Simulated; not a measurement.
Subject: the strain energy of Re, cell A over cell B. The value is E(A) − E(B), in meV per atom.

A: Re (hcp, P6₃/mmc), 2 atoms in the cell, strained: lattice held at the given values; spin state with PBE: run without spin, k-point mesh 19×19×10 on the run's own vectors.
```
CELL_PARAMETERS angstrom
      2.82065     0.00000     0.00000
     -1.41032     2.44275     0.00000
      0.00000     0.00000     4.42884
ATOMIC_POSITIONS crystal
  Re 0.33333 0.66667 0.25000
  Re 0.66667 0.33333 0.75000
```

B: Re (hcp, P6₃/mmc), 2 atoms in the cell; spin state with PBE: run without spin, k-point mesh 24×24×14 on the run's own vectors.
```yaml
crystal:
  lattice:
    - [2.77650, 0.00000, 0.00000]
    - [-1.38825, 2.40452, 0.00000]
    - [0.00000, 0.00000, 4.48084]
  atoms:
    - { symbol: Re, position: [0.33333, 0.66667, 0.25000] }
    - { symbol: Re, position: [0.66667, 0.33333, 0.75000] }
```

All numbers come from an electronic-structure code, plane waves with PAW, its PAW set soft_1, cutoff 420 eV, 500 eV for r2SCAN. The structures are at rest with PBE, within the held lattices; other levels are single points on them. Neutral cells; Fermi-Dirac smearing of at most 0.10 eV in the solids, energies taken to zero width. The lattices are those relaxed with PBE or held as stated, so at other levels the solids can be strained, which adds to the spread. A dispersion term (D3(BJ), or D4 for r2SCAN) was computed beside these levels and is taken off wherever the name lacks it. Nuclei at rest; no vibrational terms. The runs are scalar-relativistic, without spin-orbit coupling.

Predict the value from PBE.

17 meV/atom for A less B, so Re (hcp, P6₃/mmc) (B) lies lower.

List the value at the remaining levels and say how far they part.


```
Level   value (meV/atom)  less PBE
------  ----------------  --------
r2SCAN                30        13
```

The levels span 13 meV/atom, from PBE (17) to r2SCAN (30).
